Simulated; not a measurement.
**ZnGeP2 under a change: tensor shear ε_xz = +1.60 %**

Consider ZnGeP₂ in the chalcopyrite structure (space group I-42d, No. 122; a = 5.4999 Å, c = 10.8447 Å). Axes: x, y, z lie along a, b, c of the conventional cell.

The change: tensor shear ε_xz = +1.60 % (engineering shear γ = 0.0320), atoms relaxed at fixed cell.

Computed with Kohn–Sham DFT with the PBE functional, run with PAW and 420 eV plane waves, no spin-orbit coupling. Γ-centred 9×9×9 mesh, Fermi–Dirac width 0.05 eV.

The space group changes from I-42d (No. 122) to C2 (No. 5) and the shortest interatomic distance decreases by 0.012 Å (2.360 Å → 2.348 Å). The energy grows by 4.1 meV/atom and the pressure (mean of the normal stresses, compression positive) hardly moves (0.00 GPa against 0.04 GPa). The band gap shrinks by 0.23 eV (1.14 eV → 0.91 eV) (an upper bound: an edge found on the path is not a true extremum; the base alone) and the largest internal atomic displacement amounts to 0.017 Å. The stress (xx, yy, zz, yz, xz, xy; compression positive) comes out as (0.05, 0.00, 0.05, 0.00, -2.01, 0.00) GPa.

Cost of the whole job for the changed cell (relaxation, final SCF and bands): very roughly 9 core-minutes.

The cells carry an imposed strain or load. No phonon test of stability was made.
